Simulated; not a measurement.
The parent structure is SnSe2 in the CdI2 type structure (space group P-3m1, No. 164; a = 3.794 Å, c = 5.744 Å; layered, stacked along the Cartesian z axis). Axes: x lies along a and z along c of the hexagonal cell.

Structures relaxed with PBEsol-D3(BJ) (PAW, scalar-relativistic without spin-orbit coupling).

Base:

Simulated powder pattern, Mo Kα, λ = 0.71073 Å (kinematic, ideal powder, no thermal factors, no anomalous dispersion; the 14 strongest lines at most, above 2 %, up to 2θ = 40°):

```tsv
2θ (°)	I/Imax (%)	hkl
7.09	21	(001)
14.32	100	(011)
18.92	53	(102)
21.60	36	(110)
22.76	6.9	(111)
24.81	13	(103)
26.01	19	(201)
28.86	15	(022)
30.58	12	(113)
34.05	17	(121)
36.17	11	(114)
36.33	15	(212)
37.87	6.2	(300)
38.26	6.2	(015)
```

After one change:

Simulated powder pattern, Mo Kα, λ = 0.71073 Å (kinematic, ideal powder, no thermal factors, no anomalous dispersion; the 14 strongest lines at most, above 2 %, up to 2θ = 40°):

| 2θ (°) | I/Imax (%) |
|---|---|
| 7.10 | 59 |
| 14.14 | 95 |
| 14.32 | 94 |
| 14.50 | 93 |
| 18.64 | 52 |
| 18.92 | 50 |
| 19.20 | 48 |
| 21.40 | 17 |
| 21.60 | 100 |
| 25.81 | 18 |
| 26.01 | 18 |
| 26.22 | 18 |
| 36.49 | 17 |
| 37.88 | 17 |

**Question.** Which of these changes matches the shifts?
(A) tensor shear ε_xz = +1.71 %
(B) tensor shear ε_xz = +0.86 %
(C) tensor shear ε_xz = +1.14 %

**Answer.** A, tensor shear ε_xz = +1.71 %. Its volume per atom is 23.86 Å³ against 23.86 Å³, and its space group is P-1 (No. 2).

The cells carry an imposed strain or load. No phonon test of stability was made. All final runs are without spin polarisation.
